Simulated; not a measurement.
## VBiO4, pressure series

The parent structure is VBiO4 (space group I4_1/a, No. 88; a = 5.166 Å, c = 11.779 Å).

Cell and atoms are relaxed at each pressure.

Method: PBE (PAW, without spin-orbit coupling), earlier PAW set.

Notes on the quantities. enthalpy: H = E + PV relative to the base's energy.

```tsv
change	enthalpy	band gap	volume per atom
base	–	2.26 eV	13.10 Å³
pressure −2 GPa	-0.16 eV/atom	2.30 eV	13.32 Å³
pressure −1 GPa	-0.08 eV/atom	2.28 eV	13.21 Å³
pressure 1.8 GPa	+0.15 eV/atom	2.21 eV	12.91 Å³
pressure 4.2 GPa	+0.34 eV/atom	2.16 eV	12.69 Å³
pressure 9 GPa	+0.71 eV/atom	2.05 eV	12.30 Å³
```

Spin-orbit coupling, missing from the scalar runs, can matter with Bi. Load acts through the strain it causes; cell and atoms are relaxed under it. Stability against distortions was not tested. No other phases were tried under pressure. Starting moments died away, wholly or in part, for the base; another magnetic solution may exist. All final runs are without spin polarisation.
